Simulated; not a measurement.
## Gaps of 9 crystals under hydrostatic pressure

Cells relaxed with PBEsol to the stress (compression positive), bands by PBE with spin-orbit coupling, rigid bands (plane waves, PAW). The ln V is that of the volume.

```tsv
Crystal	gap unloaded (eV)	tension (GPa)	ln V (%)	gap (eV)	compression (GPa)	ln V (%)	gap (eV)
zincblende GaAs (F-43m)	0.389	-1.20	1.81	0.255	1.20	-1.67	0.514
zincblende SnC (F-43m)	0.791	-2.50	1.94	0.680	2.50	-1.78	0.889
zincblende BAs (F-43m)	1.116	-6.40	5.05	1.164	6.40	-4.19	1.072
zincblende BP (F-43m)	1.209	-8.00	5.21	1.283	8.00	-4.35	1.144
wurtzite CdS (P6_3mc)	1.222	-1.60	2.78	1.156	1.60	-2.46	1.278
zincblende AlP (F-43m)	1.573	-2.80	3.46	1.641	2.80	-3.02	1.512
wurtzite ZnS (P6_3mc)	2.275	-1.00	1.30	2.217	1.00	-1.25	2.330
wurtzite SiC (P6_3mc)	2.275	-5.00	2.35	2.316	5.00	-2.16	2.234
wurtzite AlN (P6_3mc)	4.175	-4.50	2.35	3.981	4.50	-2.16	4.355
```

### Question
Work out the change of the gap per unit ln V on each side. Which crystal answers most strongly to tension, and does the size follow the gap?

### Answer
| Crystal | tension (eV) | compression (eV) |
|---|---|---|
| GaAs (F-43m) | -7.4 | -7.5 |
| SnC (F-43m) | -5.7 | -5.5 |
| BAs (F-43m) | 1.0 | 1.1 |
| BP (F-43m) | 1.4 | 1.5 |
| CdS (P6_3mc) | -2.4 | -2.3 |
| AlP (F-43m) | 2.0 | 2.0 |
| ZnS (P6_3mc) | -4.5 | -4.4 |
| SiC (P6_3mc) | 1.7 | 1.9 |
| AlN (P6_3mc) | -8.3 | -8.3 |

Strongest under tension, with those that 0.01 eV in the gaps can't tell from it: GaAs (F-43m), AlN (P6_3mc). The rank correlation of the size under tension with the unloaded gap is 0.09. In 0 of 9 crystals the two values differ in sign, which marks a turning point of the gap near zero load.

Gaps are resolved to about 0.01 eV, and the values are means up to the load shown; the lowest valley can differ between crystals and loads. Every relaxation keeps its starting phase, so transitions and fracture can't show.

ZnS (P6_3mc) is not the form stable at room temperature and pressure; it is a metastable, high-pressure, high- or low-temperature or hypothetical form. Computed structure with no diffraction record at hand here (it may be known, metastable or hypothetical): SnC (F-43m).
